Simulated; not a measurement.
Terminations of the (100) surface of silicon, measured from the surface '1 pair of surface atoms bonded, H on every dangling bond'. Atoms come from or go to: B: alpha boron, C: graphite, Cl: ½ Cl2(g), Ge: germanium, H: ½ H2(g), O: ½ O2(g), Si: silicon. ΔE is the energy of forming the row's surface from that one (negative: more stable at these reservoirs); the vacuum level's shift is aligned on the shared bottom. No zero-point or thermal terms. These are constructed structures in small cells; real faces may alloy, dewet or reconstruct in larger ones, and not all known structures of the face are among them. Slabs of ten atomic layers of silicon (caps not counted), Fermi-Dirac smearing of 0.025 eV. Bottom of the slabs: built like the top, H on every dangling bond, free. Relaxed from the named starts with such symmetry as they have, on meshes of like density; energies extrapolated to zero smearing; spin only where a row says so; no spin-orbit coupling, no U. Brackets mark spin-polarised runs, whose order is one that fits the cell. Where a second, spin-polarised start was run, the lower counts. A dash marks a value that is undefined for that row (no clear gap, or no work function of a gapped slab) or was not read reliably on its mesh.

All values below come from PBE (plane waves to 420 eV, PAW).

```json
[
 {"surface": "1 pair of surface atoms bonded, Ge on one of 2 atoms of the third shell, H on every dangling bond", "atoms added per 1x1": "+0.5 Ge, -0.5 Si", "ΔE per 1x1 (eV)": "0.01", "shift of the vacuum level (eV)": "-0.01", "work function (eV)": "–"},
 {"surface": "1 pair of surface atoms bonded, C on one of 2 atoms under the surface, no caps (1 C–Si bonds formed)", "atoms added per 1x1": "+0.5 C, -1 H, -0.5 Si", "ΔE per 1x1 (eV)": "1.75", "shift of the vacuum level (eV)": "0.25", "work function (eV)": "–"},
 {"surface": "1 pair of surface atoms bonded, Ge on the surface atoms and those under them, H on every dangling bond", "atoms added per 1x1": "+2 Ge, -2 Si", "ΔE per 1x1 (eV)": "0.19", "shift of the vacuum level (eV)": "-0.05", "work function (eV)": "–"},
 {"surface": "1 pair of surface atoms bonded, Ge on one of 2 atoms of the third shell, Cl on every dangling bond", "atoms added per 1x1": "+1 Cl, +0.5 Ge, -1 H, -0.5 Si", "ΔE per 1x1 (eV)": "___", "shift of the vacuum level (eV)": "1.05", "work function (eV)": "–"},
 {"surface": "1 pair of surface atoms bonded, C on one of 2 atoms under the surface, Cl on every dangling bond (like top atoms buckled by 0.8 Å)", "atoms added per 1x1": "+0.5 C, +1 Cl, -1 H, -0.5 Si", "ΔE per 1x1 (eV)": "-0.74", "shift of the vacuum level (eV)": "1.02", "work function (eV)": "–"},
 {"surface": "1 pair of surface atoms bonded, Cl on 1 of 2 dangling bonds, none on a paired Si at depth 0.0 Å [spin, 0.4 μB a cell]", "atoms added per 1x1": "+0.5 Cl, -1 H", "ΔE per 1x1 (eV)": "-0.23", "shift of the vacuum level (eV)": "0.75", "work function (eV)": "5.16"},
 {"surface": "1 pair of surface atoms bonded, no caps", "atoms added per 1x1": "-1 H", "ΔE per 1x1 (eV)": "0.97", "shift of the vacuum level (eV)": "0.35", "work function (eV)": "–"},
 {"surface": "1 pair of surface atoms bonded, B on one of 2 surface atoms (three bonds, no cap there), H on every dangling bond elsewhere", "atoms added per 1x1": "+0.5 B, -0.5 H, -0.5 Si", "ΔE per 1x1 (eV)": "0.89", "shift of the vacuum level (eV)": "-0.05", "work function (eV)": "–"},
 {"surface": "1 pair of surface atoms bonded, Ge on all atoms bonded under the surface atoms, no caps", "atoms added per 1x1": "+1 Ge, -1 H, -1 Si", "ΔE per 1x1 (eV)": "___", "shift of the vacuum level (eV)": "0.40", "work function (eV)": "–"},
 {"surface": "unpaired: 0 pairs of surface atoms bonded, H on every dangling bond (like top atoms buckled by 1.2 Å)", "atoms added per 1x1": "+1 H", "ΔE per 1x1 (eV)": "0.06", "shift of the vacuum level (eV)": "0.01", "work function (eV)": "–"},
 {"surface": "1 pair of surface atoms bonded, B on one of 2 surface atoms (three bonds, no cap there), Cl on every dangling bond elsewhere", "atoms added per 1x1": "+0.5 B, +0.5 Cl, -1 H, -0.5 Si", "ΔE per 1x1 (eV)": "___", "shift of the vacuum level (eV)": "0.83", "work function (eV)": "–"},
 {"surface": "1 pair of surface atoms bonded, OH on every dangling bond", "atoms added per 1x1": "+1 O", "ΔE per 1x1 (eV)": "___", "shift of the vacuum level (eV)": "-0.36", "work function (eV)": "–"}
]
```

Q: Some entries are withheld; supply them.

A: 
- 1 pair of surface atoms bonded, Ge on one of 2 atoms of the third shell, Cl on every dangling bond, ΔE per 1x1 (eV): -1.53
- 1 pair of surface atoms bonded, Ge on all atoms bonded under the surface atoms, no caps, ΔE per 1x1 (eV): 1.00
- 1 pair of surface atoms bonded, B on one of 2 surface atoms (three bonds, no cap there), Cl on every dangling bond elsewhere, ΔE per 1x1 (eV): 0.10
- 1 pair of surface atoms bonded, OH on every dangling bond, ΔE per 1x1 (eV): -2.99
